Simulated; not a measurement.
# Energy of ZrO2 (space group No. 62) less that of ZrO2 (space group No. 14), by level of theory

No measured value is used here.

| level (code) | value (meV/atom) |
|---|---|
| PBE-D3(BJ) | 74 |
| PBE-D4 | 90 |
| r²SCAN-D4 | 79 |
| r²SCAN+rVV10 | ? |

Problem. Fill in the missing entries.

Solution. 
- r²SCAN+rVV10, value (meV/atom): 64

PBE-D3(BJ), PBE-D4, r²SCAN-D4, r²SCAN+rVV10: the relaxation could not lower the start's symmetry, so the cell can be a saddle point above a distorted one. Each level is taken at its own relaxed cell. The program's density-functional and Hartree–Fock values are scalar-relativistic unless marked +SOC, with PAW data made under PBE.
